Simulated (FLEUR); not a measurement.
A self-consistent single point of TiNbB4 (P6/mmm, 6 atoms in the cell) with FLEUR.

Method of the run: PBEsol, all-electron FLAPW (FLEUR), scalar-relativistic valence run with FLEUR.

The change in words: lattice scaled by 0.98. Reference geometry:
```xyz
6
Lattice="3.0870 0.0000 0.0000 -1.5435 2.6734 0.0000 0.0000 0.0000 6.5994" Properties=species:S:1:pos:R:3 pbc="T T T"
Ti     0.0000     0.0000     3.2997
Nb     0.0000     0.0000     0.0000
B      0.0000     1.7823     4.8887
B      1.5435     0.8911     1.7108
B      1.5435     0.8911     4.8887
B      0.0000     1.7823     1.7108
```

Reference input (self-consistent single point, DFT, PBEsol, all-electron FLAPW (FLEUR), scalar-relativistic valence): Kmax = 3.9 1/bohr; GmaxXC = 15.6 1/bohr; xcFunctional = PBEs; jspins = 1; l_soc = F; mode = hist; fermiSmearingEnergy = 0.00367493 Htr; mesh (inpgen div1-3) = 10 10 4; inpgen gamma flag = true; Gmax = 15.6 1/bohr; numbands = 0; maxIterBroyd = 99. This run's input differs from it in these lines:

```diff
@@ -3,5 +3,5 @@
 &input film=f /
-5.8336407996 0.0000001018 0.0000000000
--2.9168204880 5.0520810781 0.0000000000
-0.0000000000 0.0000000000 12.4711152786
+5.7169675184 0.0000005048 0.0000000000
+-2.8584841964 4.9510388512 0.0000000000
+0.0000000000 0.0000000000 12.2216922172
 1.0
@@ -48,5 +48,5 @@
          <bravaisMatrix>
-            <row-1>    5.8336407996000004     0.0000001018000000     0.0000000000000000</row-1>
-            <row-2>   -2.9168204879999999     5.0520810780999996     0.0000000000000000</row-2>
-            <row-3>    0.0000000000000000     0.0000000000000000    12.4711152785999992</row-3>
+            <row-1>    5.7169675183999997     0.0000005048000000     0.0000000000000000</row-1>
+            <row-2>   -2.8584841964000001     4.9510388511999999     0.0000000000000000</row-2>
+            <row-3>    0.0000000000000000     0.0000000000000000    12.2216922171999993</row-3>
          </bravaisMatrix>
```

Output (repeated stretches shortened):

```
 Iteration:     1   Distance:      23.42811146 me/bohr^3
 Iteration:     2   Distance:      20.14522192 me/bohr^3
 Iteration:     3   Distance:      10.54276936 me/bohr^3
 Iteration:     4   Distance:       9.44508022 me/bohr^3
 Iteration:     5   Distance:       6.59846057 me/bohr^3
   [... 10 lines left out ...]
 Iteration:    16   Distance:       0.00016386 me/bohr^3
 Iteration:    17   Distance:       0.00004225 me/bohr^3
 Iteration:    18   Distance:       0.00003403 me/bohr^3
 Iteration:    19   Distance:       0.00000546 me/bohr^3
 Reset of history
 Run finished successfully
 Stop message:
   Structural relaxation: new displacements generated

[file out, last iteration]
             iter=     20
[...]
          total density-effective poten   -7.7084915966E+03
          total charge density-energy d   -1.7430320753E+02
 Updated energy parameters for spin:           1
[...]
 fermi energy and band-weighting factors:

[...]
FERMIE:
          first approx. to ef    (T=0)  :   0.523302 htr   (energy of the highest occ. eigenvalue)
          number of occ. states  (T=0)  :        782
          first approx. to seigv (T=0)  :  -7.913791 htr
          sum of weights of occ. states :  18.532500
          sum of semicore charge        :   0.000000 e
FERHIS:  Fermi-Energy by histogram:
          bandgap                     :   0.000258 htr
   [... lines left out ...]
          charge neutrality (T=0)     :   0.065000    (zero if the highest occ. eigenvalue is "entirely" occupied)
     EF_NEWTON:  Adjust Fermi-Energy by Newton-Method.
 Direct bandgap for spin            1 :    3.3613245011351323E-003  Htr
 ---->    free energy=                     -4770.3889346218 htr
   [... lines left out ...]
 TOTAL FORCE FOR ATOM TYPE=  1  X=  0.000   Y=  0.000   Z=  6.111
                       FX_TOT= 0.000000 FY_TOT= 0.000000 FZ_TOT= 0.000000
 TOTAL FORCE FOR ATOM TYPE=  2  X=  0.000   Y=  0.000   Z=  0.000
                       FX_TOT= 0.000000 FY_TOT= 0.000000 FZ_TOT= 0.000000
 TOTAL FORCE FOR ATOM TYPE=  3  X=  2.858   Y= -1.650   Z= -3.168
                       FX_TOT= 0.000000 FY_TOT= 0.000000 FZ_TOT= 0.000589
```

The run converged in 19 iterations. FLEUR gives forces in its relaxation mode, with a further iteration, so its stop message speaks of a relaxation. Against the reference run the free energy drops by 6.2 meV/atom and the largest force goes from 0.101 to 0.030 eV/Å.

The starting cell comes from a database of computed structures (which also holds hypothetical and non-ambient phases and stackings), without a prior relaxation at this level. Its lattice was rescaled by a random factor within 2.5 % of one. For this run, on top of that: lattice scaled by 0.98. Spin polarisation is off. Values depend on the basis (sphere radii, cutoffs, local orbitals), which need not be converged. The log's line on a gap gives a spacing of levels on this mesh, which the program prints for metals too.

Cost on one core of a shared machine: roughly 80 s.
